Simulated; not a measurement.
Consider this model of molten silicon oxide (Si₂₄O₄₇). The frame is taken from the liquid, at a set temperature of 3500 K (mean kinetic temperature of the stretch 3657 K), run with the CHGNet potential and a short-range wall. O atoms were pushed apart under 1.9 Å during the dynamics, to hinder bonds among them. The volume is set by the preparation, not predicted. It is a model cell: composition and starting density were chosen by hand, and all elements were melted together. Formal charges leave 2 electrons over. The stretch lasted under a few ps.

```yaml
crystal:
  lattice:
    - [10.24510, 0.00000, 0.00000]
    - [0.00000, 10.24510, 0.00000]
    - [0.00000, 0.00000, 10.24510]
  atoms:
    - { symbol: Si, position: [0.81556, 0.19902, 0.15222] }
    - { symbol: Si, position: [0.21204, 0.40940, 0.23110] }
    - { symbol: Si, position: [0.26693, 0.88584, 0.00262] }
    - { symbol: Si, position: [0.64301, 0.41070, 0.57303] }
    - { symbol: Si, position: [0.13974, 0.44626, 0.53531] }
    - { symbol: Si, position: [0.77971, 0.17378, 0.47574] }
    - { symbol: Si, position: [0.61867, 0.61368, 0.37402] }
    - { symbol: Si, position: [0.42951, 0.39423, 0.01628] }
    - { symbol: Si, position: [0.39139, 0.43182, 0.71906] }
    - { symbol: Si, position: [0.18058, 0.93078, 0.73012] }
    - { symbol: Si, position: [0.94002, 0.21170, 0.71631] }
    - { symbol: Si, position: [0.80137, 0.03279, 0.76895] }
    - { symbol: Si, position: [0.54713, 0.06964, 0.99586] }
    - { symbol: Si, position: [0.26851, 0.20764, 0.62540] }
    - { symbol: Si, position: [0.87212, 0.52260, 0.23238] }
    - { symbol: Si, position: [0.73047, 0.85770, 0.31028] }
    - { symbol: Si, position: [0.94010, 0.77184, 0.78437] }
    - { symbol: Si, position: [0.87780, 0.48069, 0.73434] }
    - { symbol: Si, position: [0.19690, 0.67095, 0.11921] }
    - { symbol: Si, position: [0.43284, 0.77268, 0.30668] }
    - { symbol: Si, position: [0.27847, 0.00693, 0.43905] }
    - { symbol: Si, position: [0.71013, 0.45890, 0.00167] }
    - { symbol: Si, position: [0.10835, 0.09653, 0.18762] }
    - { symbol: Si, position: [0.92138, 0.74661, 0.09117] }
    - { symbol: O, position: [0.16886, 0.23751, 0.24766] }
    - { symbol: O, position: [0.97637, 0.60721, 0.70887] }
    - { symbol: O, position: [0.79751, 0.86132, 0.70736] }
    - { symbol: O, position: [0.42686, 0.97905, 0.01565] }
    - { symbol: O, position: [0.93729, 0.10201, 0.84167] }
    - { symbol: O, position: [0.22901, 0.92026, 0.59325] }
    - { symbol: O, position: [0.73450, 0.56330, 0.28514] }
    - { symbol: O, position: [0.77828, 0.98868, 0.39586] }
    - { symbol: O, position: [0.68530, 0.10936, 0.11532] }
    - { symbol: O, position: [0.19627, 0.44745, 0.39614] }
    - { symbol: O, position: [0.04300, 0.68233, 0.16467] }
    - { symbol: O, position: [0.07706, 0.80875, 0.76319] }
    - { symbol: O, position: [0.85777, 0.83119, 0.20736] }
    - { symbol: O, position: [0.96217, 0.10955, 0.08525] }
    - { symbol: O, position: [0.81454, 0.24941, 0.31252] }
    - { symbol: O, position: [0.15984, 0.10384, 0.73466] }
    - { symbol: O, position: [0.55465, 0.42212, 0.71069] }
    - { symbol: O, position: [0.93134, 0.34991, 0.79022] }
    - { symbol: O, position: [0.57553, 0.79590, 0.19874] }
    - { symbol: O, position: [0.35154, 0.34581, 0.14620] }
    - { symbol: O, position: [0.84123, 0.59441, 0.08740] }
    - { symbol: O, position: [0.29421, 0.52070, 0.61406] }
    - { symbol: O, position: [0.47669, 0.21379, 0.96444] }
    - { symbol: O, position: [0.55588, 0.45850, 0.04651] }
    - { symbol: O, position: [0.53251, 0.51711, 0.49422] }
    - { symbol: O, position: [0.42476, 0.94062, 0.37666] }
    - { symbol: O, position: [0.73851, 0.11958, 0.64548] }
    - { symbol: O, position: [0.11450, 0.30782, 0.61039] }
    - { symbol: O, position: [0.88760, 0.25040, 0.56355] }
    - { symbol: O, position: [0.93079, 0.79072, 0.94567] }
    - { symbol: O, position: [0.76581, 0.47875, 0.85227] }
    - { symbol: O, position: [0.32174, 0.14958, 0.48737] }
    - { symbol: O, position: [0.00283, 0.41578, 0.23424] }
    - { symbol: O, position: [0.19088, 0.74058, 0.96340] }
    - { symbol: O, position: [0.14094, 0.03049, 0.32901] }
    - { symbol: O, position: [0.29583, 0.77583, 0.20304] }
    - { symbol: O, position: [0.40389, 0.48056, 0.87317] }
    - { symbol: O, position: [0.35342, 0.28176, 0.73999] }
    - { symbol: O, position: [0.67425, 0.75593, 0.41811] }
    - { symbol: O, position: [0.79157, 0.47503, 0.59827] }
    - { symbol: O, position: [0.76911, 0.35061, 0.08763] }
    - { symbol: O, position: [0.67190, 0.27763, 0.50943] }
    - { symbol: O, position: [0.19067, 0.50822, 0.08159] }
    - { symbol: O, position: [0.65757, 0.01496, 0.84798] }
    - { symbol: O, position: [0.16079, 0.95745, 0.09851] }
    - { symbol: O, position: [0.44583, 0.61373, 0.31479] }
    - { symbol: O, position: [0.30737, 0.92645, 0.84077] }
```

Method: PBE, scalar-relativistic without spin-orbit coupling (plane waves to 420 eV, PAW). Sampling: the zone centre alone; Fermi-Dirac width 0.1 eV; no spin polarisation.

Q: What static pressure (without the ions' kinetic part) does the frame have on this sampling and cutoff?

A: -5.84 GPa

Q: What forces act on the atoms?

A: 
| atom | Fx | Fy | Fz |
|---|---|---|---|
| Si1 | -0.56 | -1.01 | 0.88 |
| Si2 | -1.97 | -3.91 | -1.53 |
| Si3 | 2.42 | 2.58 | -3.08 |
| Si4 | -2.12 | 4.04 | 2.15 |
| Si5 | 0.32 | 3.03 | 3.57 |
| Si6 | 0.86 | -2.49 | -1.94 |
| Si7 | -5.55 | -1.67 | 2.42 |
| Si8 | -4.66 | -5.75 | -4.08 |
| Si9 | 1.05 | 3.38 | 0.60 |
| Si10 | 1.11 | 1.90 | 6.05 |
| Si11 | 1.69 | 1.42 | -2.16 |
| Si12 | -6.02 | -4.19 | 0.11 |
| Si13 | 3.44 | 3.37 | -1.96 |
| Si14 | -4.60 | -0.02 | 3.95 |
| Si15 | 5.54 | -4.04 | -1.33 |
| Si16 | -0.62 | 2.69 | -1.47 |
| Si17 | -7.93 | -2.67 | -1.31 |
| Si18 | -1.85 | 3.43 | -1.69 |
| Si19 | -0.86 | -0.91 | -2.86 |
| Si20 | 1.05 | 3.04 | -4.52 |
| Si21 | -1.68 | -2.90 | -1.29 |
| Si22 | 0.09 | 1.86 | -2.56 |
| Si23 | -0.24 | 0.51 | -1.28 |
| Si24 | -1.41 | -1.04 | 0.73 |
| O25 | -0.47 | 1.09 | -2.07 |
| O26 | -2.26 | 1.10 | 2.46 |
| O27 | 4.83 | 0.32 | 2.74 |
| O28 | -1.62 | -2.82 | 2.33 |
| O29 | -2.26 | -0.29 | -3.04 |
| O30 | 2.75 | 0.19 | -9.39 |
| O31 | -0.80 | -1.54 | 1.10 |
| O32 | -0.89 | 0.81 | -0.25 |
| O33 | -0.72 | -0.56 | -1.06 |
| O34 | 2.35 | -0.16 | -6.05 |
| O35 | 1.20 | 0.82 | 1.22 |
| O36 | 7.01 | 4.94 | -2.43 |
| O37 | -1.81 | 0.30 | 0.74 |
| O38 | -0.35 | 2.07 | 4.13 |
| O39 | -0.09 | -2.41 | -0.20 |
| O40 | 0.42 | -0.06 | -2.00 |
| O41 | 0.47 | -0.79 | -2.05 |
| O42 | 2.48 | -3.02 | 0.53 |
| O43 | 0.43 | 1.39 | 3.26 |
| O44 | -0.39 | 1.75 | 0.98 |
| O45 | -0.99 | -0.26 | -1.34 |
| O46 | -0.16 | -2.74 | 1.37 |
| O47 | 0.68 | 1.69 | 0.76 |
| O48 | 7.89 | 4.05 | 1.63 |
| O49 | 5.85 | -0.19 | -1.48 |
| O50 | -3.02 | -2.41 | 0.45 |
| O51 | 1.51 | -2.63 | 1.19 |
| O52 | 3.20 | -2.14 | -0.05 |
| O53 | 5.01 | -0.60 | 0.62 |
| O54 | -1.09 | 0.27 | -1.00 |
| O55 | -2.02 | 1.67 | 2.86 |
| O56 | 0.26 | 1.15 | 1.36 |
| O57 | -2.98 | 2.97 | 0.20 |
| O58 | 2.53 | 0.31 | 4.06 |
| O59 | 2.25 | -2.55 | 3.88 |
| O60 | -0.03 | -1.35 | -0.27 |
| O61 | -2.03 | -0.88 | 2.17 |
| O62 | -1.48 | -2.82 | -2.49 |
| O63 | 0.16 | -0.86 | 1.78 |
| O64 | -0.98 | 0.25 | 0.38 |
| O65 | 2.40 | -2.45 | 1.50 |
| O66 | -4.08 | 0.22 | -2.21 |
| O67 | 1.45 | 1.60 | 3.42 |
| O68 | -0.37 | 1.19 | 3.19 |
| O69 | 0.16 | 2.10 | -0.64 |
| O70 | 1.88 | 1.66 | 0.61 |
| O71 | -3.78 | -1.05 | -0.26 |
(forces in eV/Å)
